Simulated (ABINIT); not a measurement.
## Short convergence ladders for Mg₂Sn (Fm-3m, 3 atoms in the cell)

```xyz
3
Lattice="0.0000 3.3699 3.3699 3.3699 0.0000 3.3699 3.3699 3.3699 0.0000" Properties=species:S:1:pos:R:3 pbc="T T T"
Mg     1.6849     1.6849     1.6849
Mg     5.0548     5.0548     5.0548
Sn     0.0000     0.0000     0.0000
```

Base method: PBE, norm-conserving pseudopotentials (PseudoDojo nc-sr-05 PBE standard) (plane waves; ABINIT 10.0.3).

Base settings: pseudos = [Mg.upf, Sn.upf]; ecut = 84 Ry; ixc = 11; occopt = 3; tsmear = 0.00036749 Ha; ngkpt = 3 3 3; nshiftk = 1; shiftk = 0 0 0; potentials = PseudoDojo nc-sr-05 PBE standard; nband = 23.

Core times come from one kind of shared machine, to one figure; runs under 30 s give none. They scatter enough that the 84 Ry run's higher time than the 100 Ry run's is no trend with cutoff.

The acoustic sum rule is not imposed in either ladder (asr = 0), so errors from the finite cutoff and real-space grid that break it also enter the optical frequencies.

**Zone-centre phonons against the cutoff**

In this ladder: toldfe = default; prtwf = default; prtden = default; istwfk = *1; tolvrs1 = 1e-16; ndtset = 2; prtwf1 = 1; getwfk2 = 1; kptopt2 = 2.

The mesh stays at the base's, so the ladder's end is converged at best in this setting alone.

Frequencies are those of the unrelaxed cell, without the LO-TO term of polar crystals.

Only quantities that move along the ladder and can be compared are tabulated.

```tsv
ecut	highest zone-centre frequency (cm⁻¹)	lowest optical frequency (cm⁻¹)	core time / last (rough)
42 Ry	209.5	144.8	0.2
50 Ry	194.5	179.7	0.6
58 Ry	204.2	182.3	0.4
84 Ry	211.5	181.0	2
100 Ry	225.9	193.3	1
```

Coarsest ecut that holds the lowest optical frequency within 10 cm⁻¹: not settled: the last two steps still differ by 12 cm⁻¹, over half the tolerance, so the ladder does not show it.

Coarsest ecut that holds the highest zone-centre frequency within 10 cm⁻¹: not settled: the last two steps still differ by 14 cm⁻¹, over half the tolerance, so the ladder does not show it.

**Zone-centre phonons against the SCF threshold**

In this ladder: toldfe = default; prtwf = default; prtden = default; istwfk = *1; ndtset = 2; prtwf1 = 1; getwfk2 = 1; kptopt2 = 2; nqpt2 = 1.

The mesh stays at the base's, so the ladder's end is converged at best in this setting alone.

Frequencies are those of the unrelaxed cell, without the LO-TO term of polar crystals.

Only quantities that move along the ladder and can be compared are tabulated.

```csv
toldfe1,highest zone-centre frequency (cm⁻¹),lowest optical frequency (cm⁻¹),core time / last (rough)
3.7e-05 Ha,240.1,204.2,1
3.7e-07 Ha,209.6,180.1,0.9
3.7e-09 Ha,211.5,181.1,1
3.7e-13 Ha,211.5,181.0,1
```

Coarsest toldfe1 that holds the lowest optical frequency within 2 cm⁻¹ of the last step, with all finer ones: 3.7e-07 Ha; the step before is off by 23 cm⁻¹.

Coarsest toldfe1 that holds the highest zone-centre frequency within 2 cm⁻¹ of the last step, with all finer ones: 3.7e-07 Ha; the step before is off by 29 cm⁻¹.

On the base run: the starting cell has typed, rounded lattice constants, without a prior relaxation at this level. Its lattice was rescaled by up to half a per cent.
